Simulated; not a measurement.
```yaml
crystal:
  lattice:
    - [0.00000, 2.42808, 2.42808]
    - [2.37636, 0.00000, 2.42808]
    - [2.37636, 2.42808, 0.00000]
  atoms:
    - { symbol: Y, position: [0.00000, 0.00000, 0.00000] }
    - { symbol: N, position: [0.50000, 0.50000, 0.50000] }
```

No spin polarisation.

Calculations: PBEsol (PAW; 420 eV plane waves; no spin-orbit coupling). Γ-centred 12×12×12 mesh, Fermi–Dirac width 0.05 eV.

Task: Predict the band gap, pressure and space group.

Result: 
* **Band gap**: zero
* **Pressure (mean of the normal stresses, compression positive)**: 4.0 GPa
* **Space group**: I4/mmm (No. 139)

A case with no gap was solved on a k-mesh chosen for an insulator, which is coarse for it. The cells carry an imposed strain or load. Whether these cells are dynamically stable was not tested. All final runs are without spin polarisation. The cell was made from YN in the rock salt structure (space group Fm-3m, No. 225) by this change: uniaxial strain ε_xx = −2.13 %. A zero or small gap of YN can be the functional's error rather than a property of the material.
